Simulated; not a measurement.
**Response to strain in TiAl3**

Base system: TiAl₃ (space group I4/mmm, No. 139; relaxed with 0.1 eV smearing).

```xyz
4
Lattice="-1.9241 1.9241 4.3064 1.9241 -1.9241 4.3064 1.9241 1.9241 -4.3064" Properties=species:S:1:pos:R:3 pbc="T T T"
Al     0.0000     0.0000     4.3064
Al     0.0000     1.9241     2.1532
Al     1.9241     0.0000     2.1532
Ti     0.0000     0.0000     0.0000
```

Cartesian axes are those of the cell as printed.

Strains are applied to the cell and any free atomic positions relax; under biaxial strain the out-of-plane vector relaxes too; under stress the whole cell relaxes.

Levels (PAW): PBE (420 eV, no SOC); r2SCAN (500 eV, spin-orbit coupling left out).

The base cell above is that of PBE; each level relaxes its own structures.

Notes on the quantities. energy relative to the base: free energy F.

```json
[
 {"case": "biaxial strain −2.69 %, plane normal [001], relaxed out of plane", "energy relative to the base, PBE": "+20 meV/atom", "energy relative to the base, r2SCAN": "+21 meV/atom"},
 {"case": "biaxial strain +0.44 %, plane normal [001], relaxed out of plane", "energy relative to the base, PBE": "+0.5 meV/atom", "energy relative to the base, r2SCAN": "+0.5 meV/atom"},
 {"case": "biaxial strain +1.59 %, plane normal [001], relaxed out of plane", "energy relative to the base, PBE": "+6.1 meV/atom", "energy relative to the base, r2SCAN": "+6.6 meV/atom"},
 {"case": "isotropic strain +0.98 %", "energy relative to the base, PBE": "+4.4 meV/atom", "energy relative to the base, r2SCAN": "+4.7 meV/atom"},
 {"case": "isotropic strain +1.10 %", "energy relative to the base, PBE": "+5.5 meV/atom", "energy relative to the base, r2SCAN": "+5.9 meV/atom"},
 {"case": "isotropic strain +3.50 %", "energy relative to the base, PBE": "+52 meV/atom", "energy relative to the base, r2SCAN": "+56 meV/atom"},
 {"case": "isotropic strain +4.74 %", "energy relative to the base, PBE": "+92 meV/atom", "energy relative to the base, r2SCAN": "+99 meV/atom"},
 {"case": "isotropic strain +5.74 %", "energy relative to the base, PBE": "+131 meV/atom", "energy relative to the base, r2SCAN": "+141 meV/atom"},
 {"case": "uniaxial stress, 8 GPa compression along z", "energy relative to the base, PBE": "+15 meV/atom", "energy relative to the base, r2SCAN": "+14 meV/atom"},
 {"case": "tensor shear ε_yz = +0.18 %", "energy relative to the base, PBE": "+0.1 meV/atom", "energy relative to the base, r2SCAN": "+0.1 meV/atom"},
 {"case": "tensor shear ε_yz = −3.02 %", "energy relative to the base, PBE": "+17 meV/atom", "energy relative to the base, r2SCAN": "+19 meV/atom"},
 {"case": "tensor shear ε_yz = +1.68 %", "energy relative to the base, PBE": "+5.2 meV/atom", "energy relative to the base, r2SCAN": "+5.8 meV/atom"}
]
```

The two levels differ by at most about 10 meV/atom. They put the cases in the same order.

Beyond what the load breaks, stability against distortions was not tested. All final runs are without spin polarisation.
